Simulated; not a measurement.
Computed with PBE (plane waves to 420 eV, PAW).

Planar average of the electrostatic potential across the slab, in eV from the Fermi level, for F on the 1x1 (111) surface of fcc Al, one in a 2x2 cell, started at the site 'top Al':

| z (Å) | V (eV) |
|---|---|
| 5.30 | 3.92 |
| 5.59 | 3.92 |
| 5.89 | 3.92 |
| 6.18 | 3.91 |
| 6.48 | 3.91 |
| 6.77 | 3.89 |
| 7.07 | 3.86 |
| 7.36 | 3.80 |
| 7.66 | 3.66 |
| 7.95 | 3.37 |
| 8.24 | 2.76 |
| 8.54 | 1.54 |
| 8.83 | -0.90 |
| 9.13 | -4.76 |
| 9.42 | -6.90 |
| 9.72 | -7.30 |
| 10.01 | -7.16 |
| 10.31 | -5.83 |
| 10.60 | -2.47 |
| 10.89 | -0.51 |
| 11.19 | -1.61 |
| 11.48 | -5.03 |
| 11.78 | -7.05 |
| 12.07 | -7.45 |
| 12.37 | -7.23 |
| 12.66 | -5.72 |
| 12.96 | -2.36 |
| 13.25 | -0.79 |
| 13.54 | -2.55 |
| 13.84 | -5.86 |
| 14.13 | -7.24 |
| 14.43 | -7.41 |
| 14.72 | -6.97 |
| 15.02 | -4.88 |
| 15.31 | -1.54 |
| 15.61 | -0.61 |
| 15.90 | -2.58 |
| 16.19 | -5.25 |
| 16.49 | -6.74 |
| 16.78 | -7.20 |
| 17.08 | -6.78 |
| 17.37 | -4.52 |
| 17.67 | -1.21 |
| 17.96 | 1.44 |
| 18.26 | 2.43 |
| 18.55 | 2.36 |
| 18.84 | 2.74 |
| 19.14 | 3.83 |
| 19.43 | 5.17 |
| 19.73 | 5.51 |
| 20.02 | 5.61 |
| 20.32 | 5.65 |
| 20.61 | 5.66 |
| 20.91 | 5.66 |
| 21.20 | 5.66 |
| 21.49 | 5.66 |
| 21.79 | 5.66 |
| 22.08 | 5.66 |
| 22.38 | 5.66 |
| 22.67 | 5.66 |
| 22.97 | 5.66 |
| 23.26 | 5.66 |

Model: 17-atom slab, 7.0 Å thick at the start under the adsorbate (thin: gaps and levels are the slab's own), 6x6x1 mesh, Fermi-Dirac 0.1 eV, dipole correction, 8 atoms held, the rest relaxed; start symmetry kept, larger cells not searched; no spin, no spin-orbit, no U, no dispersion correction. At the end it is bonded to Al. In PBE it is, or lies within 0.03 eV of, the lowest of the starts that converged.

The surface cell has an area of 28.30 Å². What dipole along the normal does the step between the two vacuum levels imply?

the top vacuum level lies 1.74 eV above the bottom one; p = −ε₀ A ΔV (ε₀ = 0.005526 e/(V·Å)) gives -0.27 e·Å a cell.
